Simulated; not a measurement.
Defect migration in TiO2 (Pbca): O vacancy, charge state +2. Computed with PBE, PAW (plane waves to 420 eV).

96-site cell at the relaxed PBE lattice, the Γ point alone, smearing 0.01 eV, spin-restricted, no finite-size correction. Static, classical nuclei. The charge state is imposed; whether it is stable for some Fermi level was not computed. Forms of the defect that were not tried may lie lower. The start lies 0.45 eV above the lowest site run (PBE).

Barriers: single points on a 2×2×2 k-point mesh shifted by half a step at the bands' geometries.

The step: one O atom jumps into the vacancy from a nearby O site; the atom moves 2.20 Å along (0.12, -0.19, 0.22) of the unit cell; the moving atom starts with neighbours Ti at 1.95, Ti at 1.99, Ti at 2.03 Å and ends with 2 Ti at 1.92, Ti at 2.15 Å.

Problem. Predict the migration barrier of this step from PBE, PAW.

Solution. 0.037 eV forward and 0.49 eV backward. At the saddle the moving atom has neighbours Ti at 1.84, Ti at 1.87 Å. The saddle point's order was not checked.
